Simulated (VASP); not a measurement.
# SnS2: stress against strain

SnS2 (1T layered, P-3m1, 25.944 Å³/atom and stress up to 0.13 GPa in the relaxed cell, c along z) under an equal strain ε along x and y, with z held. PBE in VASP (plane waves, PAW), 480 eV, 10×10×6 Γ-centred mesh, Gaussian smearing 0.05 eV; ions are relaxed, or left where forces stay under 0.02 eV/Å, within the symmetry of each cell. Against the start cell, which lies near the measured one, the relaxed cell differs by 14.3 % in volume and 11.1 % in c; the values below rest on it. Stress is positive for a compressed cell.

Here s stands for strain and y for stress xx.

```csv
strain (%),stress xx (GPa)
-1.50,2.13
-1.00,1.38
-0.50,0.68
0.00,-0.02
0.50,-0.65
1.00,-1.24
1.50,-1.83
3.00,?
```

Task: Fit y against s with a straight line, and predict the withheld value at s = 3.00.

Result: Means: s 0, y 0.064. About the means, the sum of products is -9.2250 and the sum of squares of s is 7.0000; the slope is their ratio. Least squares gives y = 0.064 - 1.3179·s. Residuals (row less fit): 0.089, -0.002, -0.043, -0.084, -0.055, 0.014, 0.083; standard error 0.073 (degrees of freedom: 5). The slope gives the elastic constants C11 + C12 = 132 ± 3 GPa (± standard error of the fit, which holds the terms cut off). At the withheld row, y = 0.064 - 1.3179 × 3.0 = -3.890 GPa. The calculation gives -3.40 GPa, 0.490 GPa above the prediction (8.9 % of the range of y in the table). The row lies outside the fitted rows, so this is an extrapolation. From the scatter of the fitted rows alone, a prediction at this place has a standard error of 0.114 GPa, so the miss is 4.3 times that.

A polynomial of degree 2 through the 12 other runs of the series gives -3.37 there, so most of the miss is curvature that the fit leaves out. For SnS2: without a dispersion term in the relaxation, distances and binding between the weakly bound layers, chains or molecules are unreliable, and so is what depends on them. Rows are the converged runs of the series near zero and its far end, less any whose ions stayed unrelaxed beside relaxed ones; series whose fitted rows scatter by over a few per cent of the range, as at a crossing or softening among them, aren't shown in this form. Most that stay on the fit to the last digits aren't either.
